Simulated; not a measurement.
**CsPbBr3, pressure series**

Consider CsPbBr3 in the cubic perovskite structure (space group Pm-3m, No. 221; a = 5.872 Å).

Cell and atoms are relaxed at each pressure.

Computed with PBEsol, no SOC.

```
pressure (GPa)  volume per atom (Å³/atom)
--------------  -------------------------
-2                                 45.885
-1                                 42.686
0                                  40.497
3                                  36.365
7                                  33.104
15                                      ?
30                                 25.375
50                                 22.411
75                                 20.178
```

Question: Fit the third-order Birch–Murnaghan form P(V) = (3B₀/2)[(V₀/V)^(7/3) − (V₀/V)^(5/3)]·[1 + (3/4)(B₀′ − 4)((V₀/V)^(2/3) − 1)] (squares taken in P) to the rows shown and predict the withheld row.

Answer: Least squares on the printed values gives V₀ = 40.543 Å³/atom, B₀ = 22.3 GPa, B₀′ = 4.4; this predicts 29.280 Å³/atom, and the run gives 29.267 Å³/atom, 0.013 lower.

The mesh was chosen for an insulator and is coarse for the gapless case. Load acts through the strain it causes; cell and atoms are relaxed under it. Stability against distortions was not tested. Competing high-pressure phases were not computed. The final runs are not spin-polarised. Many cubic perovskites are stable only at high temperature; tilts and polar distortions were not tested. This is not the structure that CsPbBr3 has at room temperature and ambient pressure.
